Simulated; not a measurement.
# Input and output of a self-consistent single point for La2AlGe (Amm2, 4 atoms in the cell) (unnamed code)

Method of the run: PBEsol, PAW files made with PBE (plane waves; the unnamed code).

Input:

Unnamed-code input:
```yaml
# La2AlGe
crystal:
  lattice:
    - [4.16600600, 0.00000000, 0.00000000]
    - [0.00000000, 2.29000000, 5.75768700]
    - [0.00000000, -2.29000000, 5.75768700]
  atoms:
    - { symbol: La, position: [0.00000000, 0.64103000, 0.64103000] }
    - { symbol: La, position: [0.50000000, 0.35595000, 0.35595000] }
    - { symbol: Al, position: [0.00000000, 0.93397000, 0.93397000] }
    - { symbol: Ge, position: [0.50000000, 0.06905000, 0.06905000] }
kpoints:
  mp_grid:
    grid: [6, 5, 5]
hamiltonian:
  xc: pbesol
  pseudopotentials:
    paw: { folder: ./paw }
    kind: paw
scf:
  occupations:
    method: fermi_dirac
    width: 0.05
output:
  forces: true
  eigenvalues: true
  stress: true
```

The program printed (abridged):

```
WARN basis.ecutwfc = 420 eV, the default
Pseudopotentials: kind: paw
Pseudopotential: La, paw, valence charge 11
Pseudopotential: Al, paw, valence charge 3
Pseudopotential: Ge, paw, valence charge 14
Crystal: 4 atoms, lattice volume = 109.858 Å³
Basis set: ecut = 420 eV, 2173 PW (Γ), exchange–correlation on 60×90×90 points (8 copies of the dense FFT grid, shifted against one another)
Bands: 24, of which v1, the nominal top of the filled ones, is band 20 counted from 1 (19 counted from 0)
Symmetry: 4 space group operations
Space group: Amm2 (ITA 38), of the structure as read, at distance tolerance 4.8e-5 Å
k-points: 36 of 150 (time reversal used)
PAW frozen core: La, regenerated for the run's functional, and the local potential with it
PAW frozen core: Al, regenerated for the run's functional, and the local potential with it
PAW frozen core: Ge, regenerated for the run's functional, and the local potential with it
Initial density: superposition of atomic densities (chi_scale 0.1, normalization cell, long waves kept (reshape's long-wave potential 0.01 eV rms))
Initial wavefunctions: pseudopotential atomic-orbital guess
Eigensolver: davidson
Functional: x = pbesol(κ = 0.804, μ = 0.12345679012345678), c = pbesol(β = 0.046)
SCF iter   1: F=—  HF=-17104.671188 eV  |F-HF|=—  |Δ(HF+E_count)|=         —  Δρ=3.83e-2  dr2=3.59e0  ethr=3.10e-3  ⟨swp⟩=5.8  Hψ=4451  notcnv=0
all-band conjugate gradients solve this SCF's bands
preconditioner: auto → Kerker (q_TF=auto, 2.296 Å⁻¹)
SCF iter   2: F=—  HF=-17103.863292 eV  |F-HF|=—  |Δ(HF+E_count)|=   8.08e-1  Δρ=1.90e-2  dr2=8.70e-1  ethr=3.10e-3  ⟨swp⟩=3.9  Hψ=2110  notcnv=0
SCF iter   3: F=—  HF=-17103.630319 eV  |F-HF|=—  |Δ(HF+E_count)|=   2.33e-1  Δρ=8.43e-3  dr2=1.36e-1  ethr=2.23e-3  ⟨swp⟩=3.8  Hψ=1774  notcnv=0  defer=2
SCF iter   4: F=—  HF=-17103.585841 eV  |F-HF|=—  |Δ(HF+E_count)|=   4.45e-2  Δρ=2.08e-3  dr2=7.76e-3  ethr=3.50e-4  ⟨swp⟩=3.6  Hψ=1976  notcnv=0
SCF iter   5: F=—  HF=-17103.585936 eV  |F-HF|=—  |Δ(HF+E_count)|=   9.46e-5  Δρ=6.21e-4  dr2=5.85e-4  ethr=1.99e-5  ⟨swp⟩=3.2  Hψ=1666  notcnv=0  defer=1
SCF iter   6: F=—  HF=-17103.585776 eV  |F-HF|=—  |Δ(HF+E_count)|=   1.60e-4  Δρ=1.34e-4  dr2=3.33e-5  ethr=1.50e-6  ⟨swp⟩=2.3  Hψ=1400  notcnv=0  defer=1
SCF iter   7: F=—  HF=-17103.585778 eV  |F-HF|=—  |Δ(HF+E_count)|=   2.00e-6  Δρ=3.42e-5  dr2=2.09e-6  ethr=8.55e-8  ⟨swp⟩=2.1  Hψ=1508  notcnv=0
SCF iter   8: F=—  HF=-17103.585778 eV  |F-HF|=—  |Δ(HF+E_count)|=   7.77e-7  Δρ=8.84e-6  dr2=1.22e-7  ethr=5.37e-9  ⟨swp⟩=2.0  Hψ=1555  notcnv=0
SCF iter   9: F=-17103.585778 eV  HF=-17103.585778 eV  |F-HF|=4.59e-9  |Δ(HF+E_count)|=   3.98e-9  Δρ=2.77e-6  dr2=1.20e-8  ethr=2.56e-10  ⟨swp⟩=10.4  Hψ=5153  notcnv=0
SCF 1 converged in 9 iterations: F = -17103.585778 eV  dr2 = 1.20e-8
SCF converged after 9 iterations
Free energy (F): -17103.585778 eV
Harris-Foulkes:  -17103.585778 eV  (|F-HF|=4.59e-9)
Internal energy: -17103.553618 eV  (E = F + TS)
E sigma→0 (E₀):  -17103.569698 eV
Entropy (-TS):   -0.032159 eV (-8.040 meV/atom)
Fermi energy:    10.065632 eV
--- Per-component energies (eV) ---
  E_band       = -208.410328
  E_kinetic    = 486.086402
  E_local      = -3147.156073  (includes V_loc(G=0)·N_el)
  E_nonlocal   = 406.592036
  E_hartree    = 1436.460542
  E_xc         = -392.036001
  E_vxc        = -383.620891  (∫ρ·V_xc dr)
  E_paw        = -13086.146626  (= ΣΔE_a)
  E_vpaw       = -443.232209  (= ΣTr[D̂ρ^β])
  E_aug_tail   = 0.000009  (compensation charges beyond the density's cutoff)
  E_ewald      = -2808.629056
  E_core_change = 1.275149  (= ΣΔE_core)
  E_smearing   = -0.032159  (= −TS)
  E_closure    = 0.000000  (closes the sum)
  Σ components = -17103.585778   (vs F -17103.585778, Δ=0.00e0)
--- Forces (eV/Å), atoms counted from 1 ---
  atom   1  La     0.00000000     0.00000000     0.00356497
  atom   2  La    -0.00000000     0.00000000    -0.04496490
  atom   3  Al    -0.00000000     0.00000000    -0.12716312
  atom   4  Ge     0.00000000     0.00000000     0.16855922
  max |Σ_I F_I| component: 3.82e-6 eV/Å
--- Stress (GPa, compression-positive) ---
       -1.416816       0.000000      -0.000000
        0.000000      -1.644352       0.000000
       -0.000000       0.000000      -0.369760
  P = ⅓ Tr σ = -1.1436 GPa (-11.436 kbar)
  The stress holds the Pulay correction. Without it, at fixed plane waves, as pw.x and ABINIT print it: P = -1.1548 GPa
--- Band table (eV; the first three rows and the last of 36) ---
  k-point 0: bands = ["-22.5722", "-22.4518", "-13.6918", "-13.6871", "-13.6730", "-13.6582", "-13.6565", "-6.6094", "-6.2916", "-6.2048", "-6.1263", "-5.9189", "-5.8868", "1.0585", "5.5955", "8.5211", "8.6696", "9.0839", "9.1790", "10.7558", [...]
  k-point 1: bands = ["-22.5614", "-22.4582", "-13.6917", "-13.6874", "-13.6737", "-13.6581", "-13.6559", "-6.5868", "-6.3816", "-6.1869", "-6.1735", "-5.9196", "-5.9058", "1.3221", "5.8743", "7.4433", "8.9170", "9.0577", "9.8833", "10.5123", [...]
  k-point 2: bands = ["-22.5398", "-22.4727", "-13.6916", "-13.6880", "-13.6748", "-13.6577", "-13.6553", "-6.5985", "-6.5262", "-6.1886", "-6.1086", "-5.9542", "-5.9506", "1.7111", "6.3662", "7.2941", "8.4562", "8.5315", "9.4126", "10.7390", [...]
  k-point 35: bands = ["-22.5105", "-22.4706", "-13.6932", "-13.6833", "-13.6753", "-13.6578", "-13.6557", "-6.6591", "-6.5887", "-6.2514", "-6.2094", "-5.9789", "-5.9626", "2.3419", "5.0802", "7.2455", "7.8762", "9.0159", "9.7582", "10.2537", [...]
```

The run converged in 9 iterations.

The starting cell comes from a database of computed structures (which also holds hypothetical and non-ambient phases and stackings), without a prior relaxation at this level. Its lattice was rescaled by a random factor within 2.5 % of one. The unnamed code's pressure includes its estimate of the finite-basis (Pulay) stress.
